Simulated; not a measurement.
# Effect of tensor shear ε_xy = +0.86 % on Sn

Take Sn in the diamond structure (space group Fd-3m, No. 227; a = 6.656 Å; relaxed with 0.1 eV smearing) as the base. Axes: x, y, z lie along the cube axes.

It is then changed as follows: tensor shear ε_xy = +0.86 % (engineering shear γ = 0.0172); the atoms relax in the strained cell.

Computed with PBE, PAW, 420 eV (no spin-orbit coupling). Settings: 15×15×15 k-points, 0.1 eV Fermi–Dirac smearing.

| quantity | base | changed | shift |
|---|---|---|---|
| volume per atom | 36.86 Å³ | 36.86 Å³ | 0.00 Å³ |
| shortest interatomic distance | 288.2 pm | 287.7 pm | -0.55 pm |
| energy relative to the base (free energy F) | 0 meV/atom | +0.9 meV/atom | +0.9 meV/atom |
| band gap | zero | zero | – |
| stress (xx, yy, zz, yz, xz, xy; compression positive) | – | (0.0, 0.0, 0.0, 0.0, 0.0, -0.4) GPa | – |

No phonon test of stability was made.
